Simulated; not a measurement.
## A computed series for PbSe: point defects

Consider an 8-atom supercell of PbSe in the rock salt structure (space group Fm-3m, No. 225; a = 6.218 Å) at its relaxed geometry.

One neutral defect a cell, atoms relaxed at fixed cell.

All numbers come from PBE, no spin-orbit coupling, earlier PAW set.

| case | largest displacement of a host atom from its site in the perfect cell | pressure |
|---|---|---|
| perfect supercell | – | 0.1 GPa |
| H interstitial (started 2.69 Å from the nearest host atom) | ? | ? |
| Se vacancy, symmetric start | 0.00 Å | -1.4 GPa |
| Se interstitial (started 2.69 Å from the nearest host atom), symmetric start | 0.26 Å | 8.1 GPa |
| Pt on a Pb site | 0.61 Å | 0.4 GPa |
| Sn on a Pb site | 0.13 Å | -0.2 GPa |

Problem. Complete the table.

Solution. 
- H interstitial (started 2.69 Å from the nearest host atom), largest displacement of a host atom from its site in the perfect cell: 0.15 Å
- H interstitial (started 2.69 Å from the nearest host atom), pressure: 0.3 GPa

Other magnetic orders, which the real material may have, were not ruled out. In so small a cell the defect repeats every few ångströms: this is an ordered compound, not a dilute defect. A case with no gap was solved on a k-mesh chosen for an insulator, which is coarse for it. Defects with a symmetric start kept the site's symmetry and may sit on a saddle; the others started slightly shaken. In the Se vacancy's cell symmetry fixes the position of every atom, so its 0.00 Å is imposed and doesn't show that the atoms around a vacancy stay put. Starting moments died away, wholly or in part, for Se vacancy, Se interstitial (started 2.69 Å from the nearest host atom), Pt on a Pb site and Sn on a Pb site; another magnetic solution may exist.
